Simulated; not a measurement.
# CsI, response to strain

Consider CsI in the CsCl type structure (space group Pm-3m, No. 221).

```yaml
crystal:
  lattice:
    - [4.61004, 0.00000, 0.00000]
    - [0.00000, 4.61004, 0.00000]
    - [0.00000, 0.00000, 4.61004]
  atoms:
    - { symbol: Cs, position: [0.00000, 0.00000, 0.00000] }
    - { symbol: I, position: [0.50000, 0.50000, 0.50000] }
```

Cartesian axes are those of the cell as printed.

Strains are applied to the cell and any free atomic positions relax; under biaxial strain the out-of-plane vector relaxes too; under stress the whole cell relaxes.

Method: r2SCAN (plane waves to 500 eV, PAW, no spin-orbit coupling).

Notes on the quantities. energy relative to the base: free energy F; pressure: mean of the normal stresses, compression positive.

```tsv
variant	energy relative to the base	gap character	pressure	electron mass
base	0 meV/atom	indirect, M → Γ	0.01 GPa	0.29 mₑ (at Γ)
biaxial strain −1.76 %, plane normal [001], relaxed out of plane	+2.7 meV/atom	indirect, R → Γ	0.34 GPa	0.25 mₑ out of plane, 0.51 mₑ in plane (at Γ)
biaxial strain −1.47 %, plane normal [001], relaxed out of plane	+1.9 meV/atom	indirect, R → Γ	0.28 GPa	0.25 mₑ out of plane, 0.47 mₑ in plane (at Γ)
biaxial strain +1.46 %, plane normal [001], relaxed out of plane	+1.7 meV/atom	indirect, M → Γ	-0.25 GPa	0.33 mₑ out of plane, 0.29 mₑ in plane (at Γ)
biaxial strain +2.46 %, plane normal [111], relaxed out of plane	+3.9 meV/atom	indirect, F → Γ	-0.33 GPa	0.31 mₑ out of plane, 0.29 mₑ in plane (at Γ)
isotropic strain −5.96 %	+77 meV/atom	indirect, M → Γ	3.61 GPa	0.28, 1.1 mₑ (at Γ)
isotropic strain −5.13 %	+55 meV/atom	indirect, M → Γ	2.90 GPa	0.28, 1.1 mₑ (at Γ)
isotropic strain +1.40 %	+3.0 meV/atom	indirect, M → Γ	-0.45 GPa	0.30 mₑ (at Γ)
isotropic strain +2.32 %	+8.1 meV/atom	indirect, M → Γ	-0.70 GPa	0.31 mₑ (at Γ)
uniaxial stress, 2 GPa compression along x	+23 meV/atom	indirect, M → Γ	–	1.1 mₑ along x, 0.38 mₑ across (at Γ)
```

With I present, leaving out spin-orbit coupling can change the band edges. Masses are band curvatures over ±0.01 Å⁻¹ around the edge. Beyond what the load breaks, stability against distortions was not tested. k-point labels follow each cell's own Brillouin zone.

The program is a first-principles code.
